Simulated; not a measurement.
A structure of Co-slab on GaN-ML (a run towards one local minimum of the spacing) (the planes next to the gap being the flat GaN sheet, with Ga and N at one height, below and Co above; GaN-ML a predicted or substrate-bound sheet, here free; layers strained to one cell; started ferromagnetic) off equilibrium:

```xyz
36
Lattice="6.4141 0.0000 0.0000 -3.2070 5.5548 0.0000 0.0000 0.0000 27.0850" Properties=species:S:1:pos:R:3 pbc="T T T"
Ga     0.0000     1.8516     9.5000
Ga    -1.6035     4.6290     9.5000
Ga     3.2071     1.8516     9.5000
Ga     1.6035     4.6290     9.5000
N      1.6035     0.9258     9.5000
N      0.0000     3.7032     9.5000
N      4.8106     0.9258     9.5000
N      3.2071     3.7032     9.5000
Co     1.8326     1.5871    11.6000
Co     1.3745     3.9677    11.6000
Co     4.1234     0.7935    11.6000
Co     3.6652     3.1742    11.6000
Co     0.0000     0.0000    11.6000
Co    -0.4581     2.3806    11.6000
Co    -0.9163     4.7612    11.6000
Co     2.7489     0.5290    13.5950
Co     2.2908     2.9096    13.5950
Co     1.8326     5.2903    13.5950
Co     4.5815     2.1161    13.5950
Co    -2.2908     4.4967    13.5950
Co     0.4582     1.3226    13.5950
Co     0.0000     3.7032    13.5950
Co     1.8326     1.5871    15.5900
Co     1.3745     3.9677    15.5900
Co     4.1234     0.7935    15.5900
Co     3.6652     3.1742    15.5900
Co     0.0000     0.0000    15.5900
Co    -0.4581     2.3806    15.5900
Co    -0.9163     4.7612    15.5900
Co     2.7489     0.5290    17.5850
Co     2.2908     2.9096    17.5850
Co     1.8326     5.2903    17.5850
Co     4.5815     2.1161    17.5850
Co    -2.2908     4.4967    17.5850
Co     0.4582     1.3226    17.5850
Co     0.0000     3.7032    17.5850
```
Starting moments (μB, in the order of the record's atoms Ga Ga Ga Ga N N N N Co Co Co Co Co Co Co Co Co Co Co Co Co Co Co Co Co Co Co Co Co Co Co Co Co Co Co Co): 0.0 0.0 0.0 0.0 0.0 0.0 0.0 0.0 1.7 1.7 1.7 1.7 1.7 1.7 1.7 1.7 1.7 1.7 1.7 1.7 1.7 1.7 1.7 1.7 1.7 1.7 1.7 1.7 1.7 1.7 1.7 1.7 1.7 1.7 1.7 1.7.

These are PBE+D3(BJ) (plane waves to 420 eV, PAW) values and carry that method's errors. Scalar-relativistic, without spin–orbit coupling. Its k-point mesh 6×6×1, Fermi–Dirac width 0.05 eV. A dipole correction is on.

### Question
What forces act on the atoms (eV/Å, in the order given)?

### Answer
| atom | Fx | Fy | Fz |
|---|---|---|---|
| Ga1 | 0.551 | -0.696 | -1.382 |
| Ga2 | -0.878 | -0.129 | -1.382 |
| Ga3 | 0.000 | 0.000 | -0.299 |
| Ga4 | 0.327 | 0.825 | -1.382 |
| N5 | 0.026 | 0.396 | -1.166 |
| N6 | 0.000 | 0.000 | -0.633 |
| N7 | -0.356 | -0.175 | -1.166 |
| N8 | 0.330 | -0.221 | -1.166 |
| Co9 | -0.454 | -0.633 | 0.155 |
| Co10 | -0.614 | -0.904 | 2.675 |
| Co11 | 0.775 | -0.076 | 0.155 |
| Co12 | -0.321 | 0.710 | 0.155 |
| Co13 | 0.000 | 0.000 | 1.126 |
| Co14 | -0.476 | 0.984 | 2.675 |
| Co15 | 1.090 | -0.080 | 2.675 |
| Co16 | 0.043 | 0.096 | -0.432 |
| Co17 | 0.061 | -0.085 | -0.432 |
| Co18 | -0.022 | -0.026 | -0.583 |
| Co19 | -0.104 | -0.010 | -0.432 |
| Co20 | 0.034 | -0.006 | -0.583 |
| Co21 | -0.012 | 0.033 | -0.583 |
| Co22 | 0.000 | 0.000 | -0.449 |
| Co23 | 0.002 | -0.016 | 0.391 |
| Co24 | 0.003 | -0.007 | 0.394 |
| Co25 | 0.013 | 0.010 | 0.391 |
| Co26 | -0.015 | 0.006 | 0.391 |
| Co27 | 0.000 | 0.000 | 0.353 |
| Co28 | -0.008 | 0.001 | 0.394 |
| Co29 | 0.004 | 0.006 | 0.394 |
| Co30 | -0.016 | -0.001 | -0.036 |
| Co31 | 0.007 | 0.014 | -0.036 |
| Co32 | -0.001 | 0.007 | -0.029 |
| Co33 | 0.009 | -0.013 | -0.036 |
| Co34 | -0.005 | -0.004 | -0.029 |
| Co35 | 0.006 | -0.003 | -0.029 |
| Co36 | 0.000 | 0.000 | -0.055 |
